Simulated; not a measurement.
System: interstitial Al in monoclinic ZrO2 (charge state +3). All values below come from PBE, PAW (plane waves to 420 eV).

96-site cell at the relaxed PBE lattice, the Γ point alone, smearing 0.01 eV, spin-restricted, no finite-size correction. No zero-point or tunnelling terms. The charge state is imposed; whether it is stable for some Fermi level was not computed. Sites that were not tried may lie lower.

Barriers: single points on a 2×2×2 k-point mesh shifted by half a step at the bands' geometries.

The step: a concerted move, in which Al travels most (a rearrangement that moves the defect's centre by under 1 Å); the atom moves 0.78 Å along (0.12, -0.08, 0.04) of the unit cell; the moving atom starts with neighbours O at 1.80, O at 1.84, 3 O at 1.89 Å and ends with O at 1.80, O at 1.84, 3 O at 1.89 Å.

Estimate the migration barrier of this step that PBE, PAW returns for this input.

5.9 kcal/mol, the same both ways. At the saddle the moving atom has neighbours 2 O at 1.81, 2 O at 1.83 Å. The saddle point's order was not checked, and it lies on a symmetry element of the cell, where a band can be held.
